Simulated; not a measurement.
## NaWO3, response to strain

Start from NaWO3 in the cubic perovskite structure (space group Pm-3m, No. 221).

```yaml
crystal:
  lattice:
    - [3.87466, 0.00000, 0.00000]
    - [0.00000, 3.87466, 0.00000]
    - [0.00000, 0.00000, 3.87466]
  atoms:
    - { symbol: Na, position: [0.50000, 0.50000, 0.50000] }
    - { symbol: W, position: [0.00000, 0.00000, 0.00000] }
    - { symbol: O, position: [0.50000, 0.00000, 0.00000] }
    - { symbol: O, position: [0.00000, 0.50000, 0.00000] }
    - { symbol: O, position: [0.00000, 0.00000, 0.50000] }
```

Cartesian axes are those of the cell as printed.

Strains are applied to the cell and any free atomic positions relax; under biaxial strain the out-of-plane vector relaxes too.

Computed with PBEsol (PAW; 420 eV plane waves; no spin-orbit coupling).

Notes on the quantities. pressure: mean of the normal stresses, compression positive; energy relative to the base: free energy F.

| case | pressure | energy relative to the base | shortest interatomic distance | space group |
|---|---|---|---|---|
| base | 0.0 GPa | 0 meV/atom | 1.937 Å | Pm-3m (No. 221) |
| biaxial strain +0.39 %, plane normal [001], relaxed out of plane | ? | ? | ? | P4/mmm (No. 123) |
| isotropic strain +3.67 % | -19.0 GPa | +87 meV/atom | 2.008 Å | Pm-3m (No. 221) |
| isotropic strain +4.29 % | -21.3 GPa | +117 meV/atom | 2.020 Å | Pm-3m (No. 221) |
| tensor shear ε_yz = +0.90 % | 0.0 GPa | +0.8 meV/atom | 1.937 Å | Cmmm (No. 65) |

### Question
Some entries are withheld; estimate them.

### Answer

- biaxial strain +0.39 %, plane normal [001], relaxed out of plane, pressure: -1.4 GPa
- biaxial strain +0.39 %, plane normal [001], relaxed out of plane, energy relative to the base: +0.6 meV/atom
- biaxial strain +0.39 %, plane normal [001], relaxed out of plane, shortest interatomic distance: 1.935 Å

Without a gap, meshes like the base's 12×12×12 leave anisotropic stresses uncertain by several tenths of a GPa, and small strain energies with them. Whether these cells are dynamically stable was not tested. No Hubbard U is applied, and correlation can decide whether such a compound is a metal. All final runs are without spin polarisation. An odd electron count without spin: NaWO3. Many cubic perovskites are stable only at high temperature; tilts and polar distortions were not tested.
